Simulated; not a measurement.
# CdS under a change: holes 1.5×10^21 cm⁻³

Start from CdS in the wurtzite structure (space group P6_3mc, No. 186; a = 4.1962 Å, c = 6.8295 Å).

It is then changed as follows: hole doping at 1.5×10^21 cm⁻³ (0.156 per cell), with a uniform compensating background at fixed cell and a 300 K Fermi–Dirac width.

Computed with PBE, no spin-orbit coupling. Settings: 16×16×9 k-points, 0.0259 eV Fermi–Dirac smearing.

```tsv
quantity	base	changed	shift
gap between the host's bands	1.11 eV	1.18 eV	+0.07 eV
gap character	direct at Γ	direct at Γ	–
Fermi level relative to the doped band's edge (positive inside the band; to 0.05 eV)	–	+0.20 eV	–
```

Carriers are added with a uniform compensating background; total energy and stress of such cells depend on the potential's zero and are not compared. No symmetry-breaking start was tried, so stability is untested.
